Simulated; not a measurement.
A periodic model of molten Al30O33N8: The frame is taken from the liquid, at a set temperature of 3200 K (mean kinetic temperature of the stretch 3211 K), run with the CHGNet potential and a short-range wall. O and N atoms were pushed apart under 1.9 Å during the dynamics, to hinder bonds among them. The volume is set by the preparation, not predicted. It is a model cell: composition and starting density were chosen by hand, and all elements were melted together. The stretch lasted under a few ps.

```
Al30N8O33
1.0
    9.29103     0.00000     0.00000
    0.00000     9.29103     0.00000
    0.00000     0.00000     9.29103
Al O N
30 33 8
Direct
  0.13649   0.93552   0.30598
  0.21881   0.26714   0.18229
  0.01118   0.34882   0.87719
  0.72839   0.84068   0.72845
  0.01266   0.11946   0.58372
  0.84677   0.70015   0.36518
  0.29857   0.20925   0.72720
  0.80424   0.07960   0.95711
  0.07131   0.04934   0.98406
  0.38018   0.75301   0.96218
  0.55637   0.28071   0.14393
  0.07150   0.86716   0.62932
  0.95035   0.34499   0.36849
  0.04918   0.67412   0.85277
  0.28378   0.13971   0.43645
  0.44304   0.07161   0.99974
  0.53867   0.61896   0.20053
  0.19807   0.59884   0.57736
  0.83605   0.47569   0.64159
  0.61955   0.29019   0.82975
  0.94510   0.80510   0.03514
  0.20886   0.57432   0.16349
  0.81871   0.99921   0.30876
  0.34779   0.76262   0.35949
  0.52062   0.60144   0.60187
  0.71042   0.54776   0.95610
  0.41686   0.85733   0.70425
  0.32594   0.47331   0.85947
  0.61954   0.14557   0.49873
  0.39198   0.42184   0.41223
  0.46983   0.19158   0.39015
  0.98717   0.06868   0.38839
  0.77061   0.36804   0.89978
  0.72446   0.93299   0.89309
  0.01380   0.81293   0.42014
  0.58306   0.89261   0.63339
  0.27229   0.43856   0.66326
  0.26083   0.82411   0.62295
  0.87289   0.97357   0.12057
  0.64373   0.43857   0.62825
  0.47212   0.17123   0.68646
  0.59967   0.69010   0.01594
  0.20269   0.33260   0.38589
  0.70934   0.83021   0.30824
  0.22947   0.60947   0.38498
  0.93354   0.20389   0.94134
  0.48511   0.38621   0.92074
  0.69619   0.65927   0.77390
  0.65024   0.46797   0.15415
  0.37126   0.44041   0.17846
  0.75280   0.21253   0.33704
  0.04362   0.87860   0.86830
  0.39019   0.75326   0.19522
  0.42291   0.66898   0.75910
  0.87791   0.53102   0.45264
  0.38928   0.15960   0.15344
  0.86593   0.65000   0.97136
  0.03961   0.76165   0.19451
  0.02218   0.39635   0.20050
  0.17994   0.18776   0.90088
  0.06398   0.68673   0.67406
  0.30531   0.94036   0.37335
  0.89002   0.93031   0.66509
  0.93593   0.31733   0.56151
  0.19673   0.59242   0.98626
  0.97011   0.48760   0.77939
  0.20236   0.07923   0.61771
  0.37443   0.92648   0.88521
  0.13672   0.08390   0.16725
  0.61163   0.15592   0.99266
  0.51095   0.59874   0.40704
```

Level of theory: PBE, scalar-relativistic without spin-orbit coupling (plane waves to 420 eV, PAW). Sampling: the zone centre alone; Fermi-Dirac width 0.1 eV; no spin polarisation.

**Question.** What static pressure (without the ions' kinetic part) does the frame have on this sampling and cutoff?

**Answer.** 1.74 GPa

**Question.** Give the DFT forces beside those of the CHGNet potential, and the mean absolute difference of the components.

**Answer.** 
```
atom     Fx     Fy     Fz  Fx CHGNet  Fy CHGNet  Fz CHGNet
----  -----  -----  -----  ---------  ---------  ---------
Al1   -6.29  -0.50  -2.09      -5.19      -0.15      -1.93
Al2   -0.94   0.17   0.15      -1.13       0.21       0.30
Al3    0.79  -2.67   2.17       0.29      -1.43       1.41
Al4    1.57   0.34   2.55       1.43       0.17       2.55
Al5   -3.06   2.69  -1.60      -2.63       2.08      -1.10
Al6    2.40   1.21   0.27       2.03       1.18      -0.01
Al7   -2.25  -1.05   1.10      -2.22      -0.39       1.28
Al8   -4.99  -0.37   2.49      -4.11      -0.52       1.95
Al9    1.80   1.37   0.46       1.39       1.65       0.44
Al10   2.43  -1.04   1.59       2.17      -1.03       1.30
Al11   0.93   1.72  -0.29       0.49       1.90      -0.14
Al12  -0.01  -0.20  -1.54      -0.34       0.56      -1.10
Al13  -1.26   0.38  -0.25      -0.72       0.13      -0.20
Al14  -1.21  -4.19   1.07      -1.21      -3.67       1.59
Al15   0.56  -0.95   0.38       0.36      -0.91       0.14
Al16  -0.62  -2.58  -1.52      -1.15      -2.29      -1.44
Al17   1.54  -0.18  -1.47       1.32      -0.20      -1.16
Al18  -0.82   1.04  -0.18      -0.56       0.87       0.03
Al19  -1.17  -0.60  -1.07      -0.88       0.01      -0.76
Al20  -1.69  -0.76  -1.16      -1.27      -0.72      -0.96
Al21  -3.34   1.43   3.02      -2.68       1.14       2.39
Al22  -1.51  -0.41   6.00      -1.24      -0.85       5.91
Al23   0.53   1.01  -0.70       0.58       0.77      -0.74
Al24   0.85  -1.31   6.02       0.36      -1.37       5.64
Al25   4.53  -1.22   2.40       3.69      -0.99       2.32
Al26  -0.48   0.12  -0.24      -0.24      -0.10      -0.44
Al27   0.15   2.24   2.05       0.36       1.82       1.64
Al28   0.76   1.79   0.17       0.29       1.37       0.11
Al29   0.15   1.43   0.29      -0.25       1.03       0.20
Al30  -0.92   0.00  -2.38      -0.48       0.45      -2.31
O31   -0.88   1.96   1.61      -0.76       1.45       1.42
O32    0.44   0.67   1.26      -0.01       0.03       1.44
O33   -0.64   2.67  -0.61      -0.87       2.45      -0.56
O34    0.81  -1.47  -1.55       1.01      -0.94      -1.18
O35   -0.08   0.36   3.16      -0.20       0.31       2.54
O36   -1.20   0.50  -2.80      -1.15       0.56      -2.57
O37    0.93  -0.50   0.83       0.56      -0.50       1.25
O38   -0.58  -2.12  -3.01      -0.79      -2.35      -2.69
O39    0.62   0.60  -1.70       0.32       0.60      -1.40
O40   -1.59  -1.24   0.36      -1.26      -0.89       0.48
O41    3.11   1.09   0.04       3.28       1.15       0.23
O42   -4.51   0.26   2.07      -4.52       0.32       2.22
O43    2.88  -2.99   0.32       2.71      -2.41       0.57
O44    1.81  -0.37   1.17       2.11      -0.29       1.32
O45   -0.39  -0.29   0.26      -0.11      -0.28       0.40
O46    0.74  -5.17   1.15       0.83      -4.46       1.10
O47   -2.80   1.52  -1.07      -2.27       1.46      -1.23
O48    0.82  -0.73  -3.21       0.65      -1.18      -3.25
O49   -0.13  -1.57   0.20      -0.11      -1.71       0.08
O50   -1.72   0.02   1.54      -1.41      -0.03       1.45
O51   -1.08  -2.09   0.44      -0.99      -2.04       0.32
O52    0.41  -0.27   3.30       0.57      -0.48       2.81
O53    0.27  -1.49  -6.91       0.52      -1.49      -6.57
O54   -0.94  -2.25   0.54      -1.10      -2.08       0.18
O55   -0.70   2.20  -1.69      -0.93       2.16      -1.41
O56   -0.10   1.86  -0.27       0.21       1.68      -0.29
O57    4.05   1.63   0.66       4.11       1.76       0.88
O58    1.95  -0.95  -2.36       1.20      -0.65      -1.80
O59    2.44   0.07  -1.44       2.05       0.02      -1.09
O60    2.52   3.00  -2.10       1.99       2.03      -2.02
O61   -0.12  -0.54  -1.92      -0.10      -0.64      -2.05
O62    0.61   1.76   0.64       0.79       1.74       0.79
O63    1.35   1.72  -1.88       1.17       1.42      -1.84
N64    0.75  -4.17   2.09       1.30      -4.08       1.42
N65    2.00   0.97  -6.93       1.64       1.33      -7.18
N66    0.91   3.37  -0.82       1.52       2.65      -0.68
N67   -1.52   1.29  -1.44      -1.59       1.38      -1.67
N68   -0.18   0.98   1.29       0.08       0.88       1.19
N69    0.36  -0.70   0.06       0.47      -0.57      -0.32
N70    2.26   1.10   0.18       2.30       0.79       0.25
N71   -1.32   0.40   0.85      -1.69       0.17       0.55
```
(forces in eV/Å)
Mean absolute difference 0.270 eV/Å against an r.m.s. DFT component of 1.94 eV/Å.
